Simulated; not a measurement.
Start of a relaxation of TaS2 on MoSSe (MoSSe trigonal-prismatic (1H); TaS2 trigonal-prismatic (1H); facing atoms over hollows or bridges; layers strained to one cell):

```yaml
crystal:
  lattice:
    - [3.21714, 0.00000, 0.00000]
    - [-1.60857, 2.78612, 0.00000]
    - [0.00000, 0.00000, 27.49000]
  atoms:
    - { symbol: S, position: [0.66667, 0.33333, 0.32739] }
    - { symbol: Mo, position: [0.33333, 0.66667, 0.38305] }
    - { symbol: Se, position: [0.66667, 0.33333, 0.44562] }
    - { symbol: S, position: [0.33333, 0.66667, 0.55838] }
    - { symbol: Ta, position: [0.66667, 0.33333, 0.61550] }
    - { symbol: S, position: [0.33333, 0.66667, 0.67261] }
```

Level of theory: PBE (plane waves to 420 eV, PAW). No spin–orbit coupling; the runs are not spin-polarised. Its k-point mesh 15×15×1, Fermi–Dirac width 0.05 eV. A dipole correction is on.

Without a dispersion term the force test is met over a range of spacings. Held fixed: the whole cell; free forces relaxed under 0.012 eV/Å.

What does it relax into, and how much energy is released?

The energy falls by 0.048 eV, and the end has space group P3m1, which the start had and the run cannot lower; the largest move of an atom within the cell is 0.374 Å (S6).

```yaml
crystal:
  lattice:
    - [3.21714, 0.00000, 0.00000]
    - [-1.60857, 2.78612, 0.00000]
    - [0.00000, 0.00000, 27.49000]
  atoms:
    - { symbol: S, position: [0.66667, 0.33333, 0.31481] }
    - { symbol: Mo, position: [0.33333, 0.66667, 0.37081] }
    - { symbol: Se, position: [0.66667, 0.33333, 0.43329] }
    - { symbol: S, position: [0.33333, 0.66667, 0.56955] }
    - { symbol: Ta, position: [0.66667, 0.33333, 0.62789] }
    - { symbol: S, position: [0.33333, 0.66667, 0.68620] }
```
